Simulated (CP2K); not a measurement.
## Short convergence ladders for a (001) slab of MgBr2 (cut from a parent of space group no. 164; 3 atoms in the cell)

```
MgBr2
1.0
    3.83818     0.00000     0.00000
   -1.91909     3.32396     0.00000
    0.00000     0.00000    16.97451
Mg Br
1 2
Direct
  0.00000   0.00000   0.50000
  0.33333   0.66667   0.58762
  0.66667   0.33333   0.41238
```

Base method: LDA (Pade form), GPW, DZVP-MOLOPT-SR-GTH basis, GTH-PADE potentials (GTH_POTENTIALS) (CP2K).

Base settings: CUTOFF = 1000 Ry; REL_CUTOFF = 50 Ry; SMEAR/METHOD = FERMI_DIRAC; ELECTRONIC_TEMPERATURE = 580.23 K; KPOINTS/SCHEME = MONKHORST-PACK 3 3 1; XC_FUNCTIONAL = PADE; Mg/BASIS_SET = DZVP-MOLOPT-SR-GTH-q10; Mg/POTENTIAL = GTH-PADE-q10; Br/BASIS_SET = DZVP-MOLOPT-SR-GTH-q7; Br/POTENTIAL = GTH-PADE-q7.

Core times come from one kind of shared machine, to one figure; runs under 30 s give none.

**The vacuum**

The mesh stays at the base's, so the ladder's end is converged at best in this setting alone.

Only quantities that move along the ladder and can be compared are tabulated; forces are left out, as grid noise moves with the cell; the gap is left out on so coarse a mesh.

| vacuum between outermost atoms (Å) | free energy less the last step's (meV/atom) | core time / last (rough) |
|---|---|---|
| 3.0 | -79.64 | – |
| 5.0 | -0.12 | 0.3 |
| 7.0 | 0.12 | 0.4 |
| 10.0 | 0.06 | 0.6 |
| 14.0 | -0.07 | 0.5 |
| 20.0 | 0.03 | 1.0 |
| 30.0 | 0.00 | 1 |

Smallest vacuum between outermost atoms (Å) that holds the free energy within 5 meV/atom of the last step, with all finer ones: 5.0, at about 0.3 of the last step's time; the step before is off by 80 meV/atom.

**The k-point mesh**

Moved along: GAMMA_CENTERED.

Only quantities that move along the ladder and can be compared are tabulated.

| KPOINTS/SCHEME | free energy less the last step's (meV/atom) | largest difference of a force vector from the last step's (eV/Å) | gap on the mesh (eV) |
|---|---|---|---|
| MONKHORST-PACK 2 2 1 | 262.83 | 0.196 | 4.730 |
| MONKHORST-PACK 3 3 1 | 31.17 | 0.023 | 4.802 |
| MONKHORST-PACK 4 4 1 | 4.80 | 0.007 | 4.817 |
| MONKHORST-PACK 5 5 1 | 0.84 | 0.001 | 4.820 |
| MONKHORST-PACK 7 7 1 | 0.03 | 0.000 | 4.820 |
| MONKHORST-PACK 10 10 1 | 0.00 | 0.000 | 4.820 |
| MONKHORST-PACK 14 14 1 | 0.00 | 0.000 | 4.817 |
| MONKHORST-PACK 19 19 1 | 0.00 | 0.000 | 4.817 |

Coarsest KPOINTS/SCHEME that holds the free energy within 1 meV/atom of the last step, with all finer ones: MONKHORST-PACK 5 5 1; the step before is off by 4.8 meV/atom.

Coarsest KPOINTS/SCHEME that holds the forces within 0.005 eV/Å of the last step, with all finer ones: MONKHORST-PACK 5 5 1; the step before is off by 0.007 eV/Å.

**The cutoff of the density grid**

The mesh stays at the base's, so the ladder's end is converged at best in this setting alone.

Only quantities that move along the ladder and can be compared are tabulated; the gap is left out on so coarse a mesh.

```tsv
CUTOFF	free energy less the last step's (meV/atom)	core time / last (rough)
500 Ry	-3.86	–
600 Ry	-3.97	0.4
700 Ry	-2.99	0.4
850 Ry	-1.66	0.7
1000 Ry	-1.05	0.5
1200 Ry	-0.46	1
1500 Ry	0.00	1
```

State of the free energy at the end of the ladder: still drifting one way, by 1.1 meV/atom over the last two steps, so the last step is no safe reference.

Two neighbours can agree and both be off: 500 Ry and 600 Ry differ by 0.11 meV/atom in the free energy, yet lie about 4.0 meV/atom from the last step.

On the base run: the starting cell comes from a database of computed structures (which also holds hypothetical and non-ambient phases and stackings), without a prior relaxation at this level. The slab is cut from that crystal, and its faces are unrelaxed. Its lattice was rescaled by up to half a per cent. The slab is a single Br–Mg–Br layer, parted from its neighbours at the van der Waals gap, so no bonds are cut. Spin polarisation is off, which suits this closed-shell layer. Values carry the incompleteness of an atom-centred basis.

Left out of this page: 1 run of the series failed or unconverged.
